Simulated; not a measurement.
C (hexagonal diamond, lonsdaleite, P6_3/mmc), r2SCAN, rigid bands: Condition of this run: biaxial stress in the c plane of -11 GPa (compression positive) (the target of the relaxation). band gap 3.64 eV, N_c = 1.20e19 cm⁻³ and N_v = 1.79e19 cm⁻³ at 300 K, conductivity masses along z (a = (2.52, 0.00, 0.00) Å; b = (-1.26, 2.18, 0.00) Å; c = (0.00, 0.00, 4.16) Å) of 0.266 mₑ (electrons) and 0.636 mₑ (holes). Take k_BT = 0.02585 eV.

### Question
Find the intrinsic carrier density and the intrinsic Fermi level.

### Answer
n_i = √(N_c N_v) exp(−E_g/2k_BT) = 1.47e19 × exp(−70.40) = 3.9e-12 cm⁻³. The level lies (k_BT/2) ln(N_v/N_c) = 5 meV from mid-gap (positive towards the conduction band). Each 0.1 eV added to the gap lowers n_i by a factor of 6.9.

### Question
A film of it is 3 nm thick, with its normal along the direction named. Estimate the confinement energies in an infinite well.

### Answer
ħ²π²/(2m t²) = 0.376 eV·nm²/(m/mₑ × t²) gives 157 meV for electrons and 65.7 meV for holes, so the gap would widen to about 3.86 eV. Finite barriers and nonparabolic bands lower this, and with several valleys or bands the heaviest mass along the normal sets the lowest level, not this average.

### Question
What thermal injection velocity √(2k_BT/πm) limits a ballistic channel along the direction named?

### Answer
1.04e7 cm/s for electrons and 6.75e6 cm/s for holes, a ratio of √(m_h/m_e) = 1.55, for dilute carriers.

Rigid, parabolic bands with the computed gap; masses take one relaxation time for all states. Spin-orbit coupling is left out. Geometry: cell and atoms relaxed with PBEsol.
